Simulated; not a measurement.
Starting structure for the (310) surface of beta tin in its 1x1 cell, outermost plane spacing 0.94 Å in the ideal cut.

```yaml
crystal:
  lattice:
    - [3.22612, 0.00000, 0.00000]
    - [-1.61306, 9.38422, 0.00000]
    - [0.00000, 0.00000, 26.50000]
  atoms:
    - { symbol: Sn, position: [0.10000, 0.70000, 0.30523] }
    - { symbol: Sn, position: [0.70000, 0.40000, 0.34065] }
    - { symbol: Sn, position: [0.80000, 0.10000, 0.37606] }
    - { symbol: Sn, position: [0.40000, 0.80000, 0.41147] }
    - { symbol: Sn, position: [0.50000, 0.50000, 0.44688] }
    - { symbol: Sn, position: [0.10000, 0.20000, 0.48229] }
    - { symbol: Sn, position: [0.20000, 0.90000, 0.51771] }
    - { symbol: Sn, position: [0.80000, 0.60000, 0.55312] }
    - { symbol: Sn, position: [0.90000, 0.30000, 0.58853] }
    - { symbol: Sn, position: [0.50000, 0.00000, 0.62394] }
    - { symbol: Sn, position: [0.60000, 0.70000, 0.65935] }
    - { symbol: Sn, position: [0.20000, 0.40000, 0.69477] }
```

Level of theory: PBE (plane waves to 420 eV, PAW).

Model: 12-atom slab, 10.3 Å thick at the start (thin: gaps and levels are the slab's own), 12x4x1 mesh, Fermi-Dirac 0.1 eV, dipole correction, all atoms relaxed; held to the start's symmetry, so lower structures may exist; no spin, no spin-orbit, no U.

Which atoms move most when this structure relaxes, how far, and what energy is gained?

the energy falls by 0.40 eV. Moves over a fifth of the largest (Å, atoms counted from 1):

| atom | Δx | Δy | Δz |
|---|---|---|---|
| Sn1 | -0.41 | 0.66 | 0.42 |
| Sn12 | 0.41 | -0.66 | -0.42 |
| Sn2 | 0.41 | 0.45 | 0.20 |
| Sn11 | -0.41 | -0.45 | -0.20 |
| Sn4 | 0.40 | 0.21 | 0.27 |
| Sn9 | -0.40 | -0.21 | -0.27 |
| Sn6 | 0.39 | -0.10 | -0.32 |
| Sn7 | -0.39 | 0.10 | 0.32 |
| Sn3 | -0.38 | 0.17 | -0.21 |
| Sn10 | 0.38 | -0.17 | 0.21 |
| Sn5 | -0.41 | 0.06 | 0.04 |
| Sn8 | 0.41 | -0.06 | -0.04 |

Path of the relaxation:

| step | E − E_final (eV) | largest force component (eV/Å) |
|---|---|---|
| 1 | 0.403 | 0.255 |
| 3 | 0.330 | 0.045 |
| 5 | 0.262 | 0.190 |
| 7 | 0.102 | 0.093 |
| 10 | 0.018 | 0.099 |
| 12 | 0.003 | 0.037 |
| 14 | 0.000 | 0.019 |
| 16 | 0.000 | 0.005 |
